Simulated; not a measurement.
MgO under load (space group I4/mmm), PBE, rigid bands. Condition of this run: uniaxial stress along [001] of 3 GPa (compression positive) (the target of the relaxation). Band gap 4.78 eV, N_c = 5.38e18 cm⁻³ and N_v = 2.18e20 cm⁻³ at 300 K, conductivity masses along y (a = (0.00, 2.11, 2.08) Å; b = (2.11, 0.00, 2.08) Å; c = (2.11, 2.11, 0.00) Å) of 0.355 mₑ (electrons) and 2.31 mₑ (holes). Take k_BT = 0.02585 eV.

Question: Find the intrinsic carrier density and the intrinsic Fermi level.

Answer: n_i = √(N_c N_v) exp(−E_g/2k_BT) = 3.42e19 × exp(−92.45) = 2.4e-21 cm⁻³. The level lies (k_BT/2) ln(N_v/N_c) = 48 meV from mid-gap (positive towards the conduction band). Each 0.1 eV added to the gap lowers n_i by a factor of 6.9.

Question: A film of it is 3 nm thick, with its normal along the direction named. Estimate the confinement energies in an infinite well.

Answer: ħ²π²/(2m t²) = 0.376 eV·nm²/(m/mₑ × t²) gives 118 meV for electrons and 18.1 meV for holes, so the gap would widen to about 4.92 eV. Finite barriers and nonparabolic bands lower this, and with several valleys or bands the heaviest mass along the normal sets the lowest level, not this average.

Question: What thermal injection velocity √(2k_BT/πm) limits a ballistic channel along the direction named?

Answer: 9.03e6 cm/s for electrons and 3.54e6 cm/s for holes, a ratio of √(m_h/m_e) = 2.55, for dilute carriers.

Rigid bands with the computed gap; masses take one relaxation time for all states. Spin-orbit coupling is left out. Geometry: cell and atoms relaxed with PBEsol.
